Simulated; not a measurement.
```xyz
13
Lattice="19.5000 0.0000 0.0000 0.0000 19.5000 0.0000 0.0000 0.0000 2.7691" Properties=species:S:1:pos:R:3 pbc="T T T"
Au     4.7737     9.7500     0.0000
Au     7.2472     7.2472     0.0000
Au     7.1939     9.7500     1.3846
Au     7.2472    12.2528     0.0000
Au     9.7500     4.7737     0.0000
Au     9.7500     7.1939     1.3846
Au     9.7500     9.7500     0.0000
Au     9.7500    12.3061     1.3846
Au     9.7500    14.7263     0.0000
Au    12.2528     7.2472     0.0000
Au    12.3061     9.7500     1.3846
Au    12.2528    12.2528     0.0000
Au    14.7263     9.7500     0.0000
```

These are PBE (plane waves to 420 eV, PAW) values and carry that method's errors. Mesh 1×1×16. No spin polarisation. It repeats along c; a and b span vacuum. A model structure. Symmetry and one short period hold its shape; lower forms weren't sought. Values not marked SOC lack spin–orbit coupling.

**Question.** Say what this body is, and give its properties.

**Answer.** Bare Au wire along [100], 13 atoms a period. An idealised model, cut from the bulk lattice.
```
Quantity                                                                                                              Result
--------------------------------------------------------------------  ------------------------------------------------------
largest distance between nuclei across the axis                                                                       9.95 Å
energy over the bulk Au                                                                                        +485 meV/atom
PBE gap                                                                                                 none (under 0.01 eV)
crossings of the Fermi level between Γ and the zone edge (49 points)  11, each for both spins (ideal conductance 11 × 2e²/h)
work function (PBE)                                                                                                  5.12 eV
```
